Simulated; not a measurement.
# By hand: formation energy of AlGa3As4 (P-4m2) from the elements

Subject: the formation energy of AlGa3As4 (P-4m2) from the elements. Reaction: 3 Ga (Cmce) + Al (fcc) + 4 As (R-3m) → AlGa3As4 (P-4m2). A negative value means that the right-hand side lies lower. The value is per atom of the solid.

AlGa3As4 (P-4m2), 8 atoms in the cell; this is a structure built by hand that this text hasn't matched to a measured one. Conventional cell: a = b = 4.0137 Å, c = 11.3352 Å, α = β = γ = 90.00°.

The program with PAW potentials; structures come from PBE+D3(BJ) relaxations, nuclei static, no net charge. The program runs with its default PAW set.

Total energies of the cells in eV, at zero smearing width. They compare only within one column; the weights balance every element.

```csv
cell,atoms,weight,PBE+D3(BJ)
AlGa3As4 (P-4m2),8,+4/3,-31316.68641
Ga (Cmce),4,−1,-15133.25202
Al (fcc),1,−4/3,-537.84798
As (R-3m),2,−8/3,-9713.10870
```

PBE+D3(BJ): 4/3 × (-31316.68641) − (-15133.25202) − 4/3 × (-537.84798) − 8/3 × (-9713.10870) = -3.576 eV; dividing by 10.6667 atoms gives -0.34 eV/atom.

What follows from the PBE+D3(BJ) value: A formula unit of AlGa3As4 has 8 atoms, so it forms with -0.3353 × 8 = -2.682 eV, or -258.8 kJ/mol at 96.485 kJ/mol per eV.
